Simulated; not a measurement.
We look at the energy of one form of NaF over another. The value is E(A) − E(B), in meV per atom.

A: NaF (rock salt, Fm-3m), 2 atoms in the cell, k-point mesh 12×12×12 on the run's own vectors.
```
NaF
1.0
    0.00000     2.35001     2.35001
    2.35001     0.00000     2.35001
    2.35001     2.35001     0.00000
Na F
1 1
Cartesian
  0.00000   0.00000   0.00000
  2.35001   2.35001   2.35001
```

B: NaF (P6₃/mmc), 4 atoms in the cell; this is a structure built by hand that this text hasn't matched to a measured one, k-point mesh 12×12×6 on the run's own vectors.
```yaml
crystal:
  lattice:
    - [3.94211, 0.00000, 0.00000]
    - [-1.97106, 3.41397, 0.00000]
    - [0.00000, 0.00000, 4.65561]
  atoms:
    - { symbol: Na, position: [0.33333, 0.66667, 0.06250] }
    - { symbol: F, position: [0.66667, 0.33333, 0.06250] }
    - { symbol: Na, position: [0.66667, 0.33333, 0.56250] }
    - { symbol: F, position: [0.33333, 0.66667, 0.56250] }
```

All numbers come from an electronic-structure code, plane waves with PAW, the program's default PAW set, cutoff 420 eV, 500 eV for r2SCAN. The structures are at rest with PBE; other levels are single points on them. HSE06 runs on coarser k-point meshes, mended by the PBE difference between the two meshes. Neutral cells; Fermi-Dirac smearing of at most 0.05 eV in the solids, energies taken to zero width. The lattices are those relaxed with PBE, so at other levels the solids can be strained, which adds to the spread. A dispersion term (D3(BJ), or D4 for r2SCAN) was computed beside these levels and is taken off wherever the name lacks it. Static lattices, no vibrational contributions.

**Question.** Give the value at the level r2SCAN.

**Answer.** -63 meV/atom for A less B, so NaF (rock salt, Fm-3m) (A) lies lower.

**Question.** List the value at the remaining levels and say how far they part.

**Answer.** 
```tsv
Level	value (meV/atom)	less r2SCAN
HSE06	-40	23
```

The levels shown span 23 meV/atom, from r2SCAN (-63) to HSE06 (-40).
